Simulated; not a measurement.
BaTiO3: pressure series

The reference is BaTiO₃ (space group P4mm, No. 99; a = 3.9851 Å, c = 4.2043 Å).

Cell and atoms are relaxed at each pressure from a tetragonal or cubic start, whose symmetry the forces can't break. The rhombohedral phase, the ground state at low temperature and ambient pressure, is therefore left out.

Method: PBE, PAW, 420 eV (scalar-relativistic without spin-orbit coupling), earlier PAW set.

Computed cases, in order: pressure −1 GPa; 0 GPa (base); pressure 1.8 GPa; pressure 4.2 GPa; pressure 9 GPa; pressure 18 GPa; pressure 30 GPa; pressure 45 GPa; pressure 60 GPa.

### Question
Between which two neighbouring cases does the space group change?

### Answer
Between pressure 9 GPa (P4mm (No. 99)) and pressure 18 GPa (Pm-3m (No. 221)). The whole series: pressure −1 GPa: P4mm (No. 99); 0 GPa (base): P4mm (No. 99); pressure 1.8 GPa: P4mm (No. 99); pressure 4.2 GPa: P4mm (No. 99); pressure 9 GPa: P4mm (No. 99); pressure 18 GPa: Pm-3m (No. 221); pressure 30 GPa: Pm-3m (No. 221); pressure 45 GPa: Pm-3m (No. 221); pressure 60 GPa: Pm-3m (No. 221).

Load acts through the strain it causes; cell and atoms are relaxed under it. No phonon test of stability was made. Competing high-pressure phases were not computed. The final runs are not spin-polarised. The tetragonal distortion shrinks steadily under pressure (a = 3.985 Å and c = 4.204 Å at 0 GPa, 3.947 Å and 3.988 Å at 9 GPa) and is gone at 18 GPa.
